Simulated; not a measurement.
Problem. Name crystals whose logarithmic mean phonon energy lies between 12.8 and 20 meV and whose resistivity at 300 K lies between 14.7 and 23 μΩ·cm, by PBEsol, DFPT electron-phonon coupling, linearised Boltzmann equation.

Solution. Many crystals can fit; among those computed here:
- ZrAg (P4/nmm): 14.3 meV, 14.8 μΩ·cm
- LuRh₃B (Pm-3m): 17.2 meV, 22 μΩ·cm
- YRh3B (Pm-3m): 17.2 meV, 21 μΩ·cm
- Lu3InN (Pm-3m): 17.3 meV, 21 μΩ·cm

Metals; harmonic phonons alone scatter; means over directions. Halving the electron mesh moves these values by up to 5 %; q meshes are mostly untested. Some of the runs warned that the eigensolver left states short of its tolerance. Spin-orbit coupling is left out.

Formula and space group known from diffraction (Crystallography Open Database), not checked to be the room-temperature form: Lu3InN (Pm-3m), LuRh3B (Pm-3m), YRh3B (Pm-3m), ZrAg (P4/nmm). The missing spin-orbit coupling matters most for Lu3InN (Pm-3m), LuRh3B (Pm-3m).
